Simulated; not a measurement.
Checking a run of the unnamed code on Ca₂CuO₃ (Immm, 6 atoms in the cell). The aim is a self-consistent single point with DFT, PBEsol, plane waves, PAW files made with PBE.

Cell that was meant: a = 9.4035 Å, b = 9.4035 Å, c = 9.4035 Å, α = 159.60°, β = 159.12°, γ = 29.36°.

Part of the input:

Unnamed-code input:
```yaml
magnetization:
  spin_polarized: true
scf:
  occupations: { method: gaussian, width: 0.1 Ry }
output:
  forces: true
  eigenvalues: true
```

Output, abridged:

```
WARN basis.ecutwfc = 420 eV, the default
WARN dft: RAYON_NUM_THREADS=1 ignored (pool sized by the plan → 1); use --threads N
   [... lines left out ...]
PAW frozen core: O, regenerated for the run's functional, and the local potential with it
Initial density: superposition of atomic densities (chi_scale 0.1, normalization cell, long waves kept (reshape's long-wave potential 0.60 eV rms))
Starting moments: Σ|m| = 1 μB on 1 of 6 sites
Initial wavefunctions: pseudopotential atomic-orbital guess
Eigensolver: davidson
Functional: x = pbesol(κ = 0.804, μ = 0.12345679012345678), c = pbesol(β = 0.046)
SCF iter   1: F=—  HF=-11876.791985 eV  |F-HF|=—  |Δ(HF+E_count)|=         —  Δρ=2.28e-1 (↑2.15e-1 ↓2.28e-1)  dr2=4.09e2  dr2_m=9.47e-2  M=1.073 μB ∫|m|=1.266 μB  β_m=1.00  ethr=3.10e-3  ⟨swp⟩=10.8  Hψ=68303  notcnv=0
all-band conjugate gradients solve this SCF's bands
automatic band count: the SCF goes on with 53 bands, as 41 were too few: the levels above may hold too much charge
preconditioner: auto → Kerker (q_TF=auto, 2.471 Å⁻¹)
   [... lines left out ...]
SCF iter  23: F=-11863.384639 eV  HF=-11863.384639 eV  |F-HF|=6.47e-8  |Δ(HF+E_count)|=   4.89e-9  Δρ=3.25e-6 (↑3.25e-6 ↓3.21e-6)  dr2=6.55e-8  dr2_m=9.04e-12  M=-0.000 μB ∫|m|=0.000 μB  β_m=0.65  ethr=6.44e-11  ⟨swp⟩=3.0  Hψ=13188  notcnv=0
SCF iter  24: F=-11863.384639 eV  HF=-11863.384639 eV  |F-HF|=4.49e-9  |Δ(HF+E_count)|=   4.12e-9  Δρ=8.21e-7 (↑8.21e-7 ↓7.26e-7)  dr2=6.36e-9  dr2_m=1.97e-11  M=0.000 μB ∫|m|=0.000 μB  ethr=6.44e-11  ⟨swp⟩=1.9  Hψ=14208  notcnv=0
SCF 1 converged in 24 iterations: F = -11863.384639 eV  dr2 = 6.36e-9
WARN: the starting moments were not kept: the SCF closed with an absolute magnetisation of 4.7e-6 μB, where they sum to 1 μB in size (1 site) …
   [... lines left out ...]
Absolute magnetization: 0.0000 μB (∫|ρ↑−ρ↓|, with the PAW one-centre terms)
Free energy (F): -11863.384639 eV
Fermi energy:    5.753976 eV
   [... lines left out ...]
  atom   6  O     -0.00000000    -0.00000000     0.30614208
--- Stress (GPa, compression-positive) ---
       -3.171255      -0.000000       0.000000
       -0.000000      -5.587136      -0.000000
        0.000000      -0.000000      -1.493607
  P = ⅓ Tr σ = -3.4173 GPa (-34.173 kbar)
  The stress holds the Pulay correction. Without it, at fixed plane waves, as pw.x and ABINIT print it: P = -3.6400 GPa
```

### Question
Is this run sound? If not, what is wrong?

### Answer
The run is not sound. The fault is a smearing width that is far too large. A width of more than an electronvolt moves electrons far across the Fermi level or the gap, and the free energy and its derivatives carry a large smearing term. To fix it, use a width small against the gap or band features. The run converged in 24 iterations without an error; against the sound input the free energy falls by 157 meV/atom, the pressure goes from -4.37 to -3.42 GPa, the largest force goes from 0.275 to 0.306 eV/Å and the size of the net moment goes from 0.05 to 0.00 μB/atom.

An input that runs soundly differs in these lines (not the only fix; some lines may just follow from the change or write a value another way):
```diff
-  occupations: { method: gaussian, width: 0.1 Ry }
+  occupations: { method: gaussian, width: 0.0147 Ry }
```

With that input, the run converged in 30 iterations: free energy E − TS (on the zero of these files) -11862.4399 eV; Fermi level (on the code's own zero) 4.82 eV; pressure -4.37 GPa; largest force (vector length) 0.275 eV/Å; size of the cell's spin moment 0.33 μB (DFT, PBEsol, plane waves, PAW files made with PBE).

On the sound input: the starting cell comes from a database of computed structures (which also holds hypothetical and non-ambient phases and stackings), without a prior relaxation at this level. It is a hypothetical structure, not the known Ca₂CuO₃: Cu has only two near O neighbours here, where the known compound has chains of CuO₄ squares. Its lattice was rescaled by a random factor within 2.5 % of one. The moments shrank to a small part of their start, and this state need not be the lowest: with one Cu in the cell, antiferromagnetic order between Cu atoms could not form. With a pressure of about -4 GPa the cell is away from its equilibrium volume at this level. The unnamed code's pressure includes its estimate of the finite-basis (Pulay) stress.
